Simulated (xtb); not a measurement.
xtb 6.7.1, GFN2-xTB: Cu(F)(fmdH)(NH3)2 ([NH3]->[Cu]1(<-[NH3])([F])[NH]C=[NH]->1), charge 0, multiplicity 2, 16 atoms. The geometry is a generated start, not checked to be a minimum at this level.

- run flags = --grad
- method = GFN2-xTB
- --acc = 1 (default)
- --etemp (K) = 300 (default)
- basis functions = 43
- valence electrons = 51

```xyz
16

Cu    -0.1840     0.4686    -0.1187
F     -0.3464     1.9490    -1.1033
C     -1.0858    -0.4738     1.9017
N     -1.4508     0.6962     1.4758
N     -0.1940    -1.0443     1.1320
H     -1.4786    -0.9436     2.8114
H     -2.1297     1.2378     1.9861
H      0.1479    -1.9654     1.3589
N      2.0294     0.7525    -0.1596
H      2.4997     0.4709     0.6892
H      2.0277     1.7611    -0.2422
H      2.4809     0.3479    -0.9679
N     -0.5188    -0.7262    -1.9707
H     -1.1394    -1.5128    -1.8408
H      0.3235    -1.0167    -2.4469
H     -0.9814    -0.0015    -2.5049
```

Charge 0 and multiplicity 2 are set for this test and not shown to be the ground state. GFN-xTB has no spin term: --uhf 1 sets the occupations alone.

One run each on 1 thread. Values of broydamp tried: 0.02, 0.05, 0.1, 0.2, 0.4 (default), 0.6, 0.8, 1.

Question: Which value of broydamp needs the fewest SCC iterations, and what happens away from it?

Answer: Fewest SCC iterations, within one of each other: 0.4 (default) with 14, 0.6 with 14, 0.8 with 14, 1 with 15. The count rises to 24 at 0.02. All converge to one solution.

```tsv
broydamp	SCC iterations	end
0.02	24	same solution
0.05	20	same solution
0.1	18	same solution
0.2	16	same solution
0.4 (default)	14	same solution
0.6	14	same solution
0.8	14	same solution
1	15	same solution
```
